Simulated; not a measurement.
Consider Sc in the hcp (Mg type) structure (space group P6_3/mmc, No. 194; a = 3.318 Å, c = 5.186 Å; relaxed with 0.1 eV smearing). Axes: x lies along a and z along c of the hexagonal cell.

The values are results of an electronic-structure code, PBE, PAW, cutoff 420 eV, no spin-orbit coupling, not measurements.

Strains are applied to the cell and any free atomic positions relax.

One change was made to it. Results:

```csv
quantity,base,after
energy relative to the base (free energy F),0 meV/atom,+5.0 meV/atom
shortest interatomic distance,3.224 Å,3.205 Å
```

Question: Which of these changes matches the shifts?
A) uniaxial strain ε_xx = +3.00 %
B) uniaxial strain ε_xx = −2.50 %
C) uniaxial strain ε_xx = +1.00 %
D) uniaxial strain ε_xx = −0.50 %
E) uniaxial strain ε_xx = +2.00 %

Answer: B, uniaxial strain ε_xx = −2.50 %. For comparison, the energy relative to the base in the other runs: uniaxial strain ε_xx = +1.00 % gives +0.7 meV/atom; uniaxial strain ε_xx = +2.00 % gives +2.9 meV/atom; uniaxial strain ε_xx = +3.00 % gives +6.4 meV/atom; uniaxial strain ε_xx = −0.50 % gives +0.2 meV/atom.

Whether these cells are dynamically stable was not tested. The final runs are not spin-polarised.
